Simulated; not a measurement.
Base system: CsPbF3 in the cubic perovskite structure (space group Pm-3m, No. 221; a = 4.8142 Å). Axes: x, y, z lie along the cube axes.

Method: PBEsol (PAW, no spin-orbit coupling).

A first run, uniaxial strain ε_xx = +2.18 %, gives secant values C11 ≈ 82 GPa and C12 ≈ 19 GPa from its stress. A second run applies biaxial strain +0.86 %, plane normal [001], relaxed out of plane.

Q: What does linear elasticity predict for −ε⊥/ε∥ in the second run, and what does the run give?

A: Linear elasticity: 2 C12/C11 = 0.46. The run gives 0.42; any difference comes from nonlinear terms at these strains and numerical noise.

Stability against distortions was not tested. Many cubic perovskites are stable only at high temperature; tilts and polar distortions were not tested.
